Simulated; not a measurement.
Starting structure for Ru on the 1x1 (10-10) surface of wurtzite ZnO (cut with top plane O + Zn), one in a 2x1 cell, started at the site 'bridge Zn-Zn (span 3.3 Å) #2'.

Host crystal: wurtzite ZnO, with a band gap (PBE, scalar-relativistic without spin-orbit coupling).

```
CELL_PARAMETERS angstrom
      6.55898     0.00000     0.00000
      0.00000     5.29379     0.00000
      0.00000     0.00000    28.50000
ATOMIC_POSITIONS crystal
  O  0.25000 0.37743 0.33452
  O  0.75000 0.37743 0.33452
  Zn 0.25000 0.03125 0.34633
  Zn 0.75000 0.03125 0.34633
  O  0.00000 0.87215 0.36753
  O  0.50000 0.87215 0.36753
  Zn 0.00000 0.49479 0.36289
  Zn 0.50000 0.49479 0.36289
  O  0.00000 0.37176 0.43285
  O  0.50000 0.37176 0.43285
  Zn 0.00000 0.99599 0.43628
  Zn 0.50000 0.99599 0.43628
  O  0.25000 0.87015 0.46746
  O  0.75000 0.87015 0.46746
  Zn 0.25000 0.49048 0.46515
  Zn 0.75000 0.49048 0.46515
  O  0.25000 0.37015 0.53254
  O  0.75000 0.37015 0.53254
  Zn 0.25000 0.99048 0.53485
  Zn 0.75000 0.99048 0.53485
  O  0.00000 0.87176 0.56715
  O  0.50000 0.87176 0.56715
  Zn 0.00000 0.49599 0.56372
  Zn 0.50000 0.49599 0.56372
  O  0.00000 0.37215 0.63247
  O  0.50000 0.37215 0.63247
  Zn 0.00000 0.99479 0.63711
  Zn 0.50000 0.99479 0.63711
  O  0.25000 0.87743 0.66548
  O  0.75000 0.87743 0.66548
  Zn 0.25000 0.53125 0.65367
  Zn 0.75000 0.53125 0.65367
  Ru 0.12500 0.26302 0.73145
```

These are PBE (plane waves to 420 eV, PAW) values and carry that method's errors.

Model: 33-atom slab, 9.4 Å thick at the start under the adsorbate (thin: gaps and levels are the slab's own), 3x4x1 mesh, Fermi-Dirac 0.01 eV, dipole correction, 16 atoms held, the rest relaxed; no symmetry held; spin-polarised, no spin-orbit, no U, no dispersion correction. Held atoms (counted from 1): 1, 2, 3, 4, 5, 6, 7, 8, 9, 10, 11, 12, 13, 14, 15, 16.

Q: Which atoms move most when this structure relaxes, how far, and what energy is gained?

A: the energy falls by 1.27 eV; the adsorbate broke or entered a bond of the host. The run ends with a moment of 2.1 μB a cell, a value that depends on the mesh. At the end Ru is bonded to one O (1.89 Å) and one Zn (2.53 Å), with two more Zn further off at 3.03 Å. In PBE it is, or lies within 0.03 eV of, the lowest of the starts that converged. Moves over a fifth of the largest (Å, atoms counted from 1):

```
atom    Δx     Δy     Δz
----  ----  -----  -----
Ru33  0.81  -1.15  -0.27
Zn31  0.00  -0.46   0.56
```

Path of the relaxation:

| step | E − E_final (eV) |
|---|---|
| 1 | 1.275 |
| 3 | 0.846 |
| 5 | 0.364 |
| 7 | 0.102 |
| 8 | 0.044 |
| 10 | 0.005 |
| 12 | 0.000 |
| 14 | 0.000 |
